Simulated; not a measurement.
Start from BaHCl (space group P4/nmm, No. 129; a = 4.400 Å, c = 7.237 Å).

Levels (PAW): r2SCAN (500 eV, spin-orbit coupling left out); HSE06 (420 eV, spin-orbit coupling left out).

Its gap is 3.79 eV with r2SCAN and 4.52 eV with HSE06.

Now apply this change: hydrostatic tension (pressure −2 GPa).

With r2SCAN the gap becomes 3.98 eV.

Task: If the HSE06 correction stayed the same, what would the HSE06 gap be, and what does the HSE06 run give?

Result: A rigid correction of +0.73 eV gives 4.71 eV. The HSE06 run gives 4.71 eV, so the two effects roughly add.

Single points use the geometry relaxed with r2SCAN. The hybrid gap comes from the SCF mesh plus the semilocal run's edge points and a few special points and is an upper bound. Load acts through the strain it causes; cell and atoms are relaxed under it. No phonon test of stability was made.
